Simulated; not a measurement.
Base system: KTaO₃ in the cubic perovskite structure (space group Pm-3m, No. 221; a = 4.024 Å). Axes: x, y, z lie along the cube axes.

Modification: a pure shear with ε_xy = ε_yx = 0.0033; the atoms relax in the strained cell.

The values are results of PBE (plane waves to 420 eV, PAW, scalar-relativistic without spin-orbit coupling), not measurements.

### Question
Give the band edges at the high-symmetry points of the new zone, measured from its valence-band maximum.

### Answer
```csv
point,valence edge (eV),conduction edge (eV)
Γ,-0.61,2.15
Y,-0.04,4.89
C₀,-0.04,4.89
Σ₀,-0.04,4.89
Z,-0.81,2.30
A₀,0.00,6.25
E₀,0.00,6.25
T,0.00,6.25
S,-0.84,2.30
R,-0.04,4.91
```

The gap is 2.15 eV, indirect, T → Γ.

Spin-orbit coupling, missing from the scalar runs, can matter with Ta. No phonon test of stability was made. Labels are those of the standard path for the cell's own space group.

The program is an electronic-structure code.
